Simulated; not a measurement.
CsCl-type RbAu, treated with HSE06 (plane waves, PAW).

Settings: plane-wave cutoff 460 eV, 6×6×6 k mesh, Fermi–Dirac smearing 0.01 eV, scalar-relativistic PAW data made under PBE.

Cell (measured lattice):

```xyz
2
Lattice="4.0980 0.0000 0.0000 0.0000 4.0980 0.0000 0.0000 0.0000 4.0980" Properties=species:S:1:pos:R:3 pbc="T T T"
Au     0.0000     0.0000     0.0000
Rb     2.0490     2.0490     2.0490
```

Q: Give the computed band gap, smallest direct gap on the k points sampled and Γ–Γ gap.

A: 
* **band gap**: 0.31 eV (on the SCF k mesh)
* **smallest direct gap on the k points sampled**: 1.81 eV
* **Γ–Γ gap**: 8.74 eV

Note: cell and atoms aren't relaxed at this level (pressure 1.1 GPa).

Spin–orbit coupling is not included; with these elements it can move the gap by several tenths of an eV or more.
